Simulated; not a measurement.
Base system: YN in the rock salt structure (space group Fm-3m, No. 225; a = 4.906 Å). Axes: x, y, z lie along the cube axes.

All numbers come from PBE/PAW, no SOC.

Strains are applied to the cell and any free atomic positions relax; under biaxial strain the out-of-plane vector relaxes too.

One change was made to it. Results:

| quantity | base | after |
|---|---|---|
| energy relative to the base (free energy F) | 0 meV/atom | +18 meV/atom |
| valley order (the lowest conduction-band minima on the path, energy above the VBM, named in the base's zone) | X along ⟨100⟩ 0.21 eV | X along [001] 0.10 eV; X along [100] 0.21 eV |
| shortest interatomic distance | 2.453 Å | 2.423 Å |

### Question
What was done to the base?
(A) biaxial strain −2.50 %, plane normal [001], relaxed out of plane
(B) biaxial strain +1.00 %, plane normal [001], relaxed out of plane
(C) biaxial strain +2.50 %, plane normal [001], relaxed out of plane
(D) biaxial strain −2.00 %, plane normal [001], relaxed out of plane
(E) biaxial strain +3.00 %, plane normal [001], relaxed out of plane

### Answer
C, biaxial strain +2.50 %, plane normal [001], relaxed out of plane. For comparison, the valley order in the other runs: biaxial strain −2.50 %, plane normal [001], relaxed out of plane gives X along [100] 0.06 eV; X along [001] 0.16 eV; biaxial strain −2.00 %, plane normal [001], relaxed out of plane gives X along [100] 0.09 eV; X along [001] 0.17 eV; biaxial strain +1.00 %, plane normal [001], relaxed out of plane gives X along [001] 0.17 eV; X along [100] 0.21 eV; biaxial strain +3.00 %, plane normal [001], relaxed out of plane gives X along [001] 0.08 eV; X along [100] 0.22 eV.

The levels and masses belong to the bands next to the band gap. Stability against distortions was not tested.
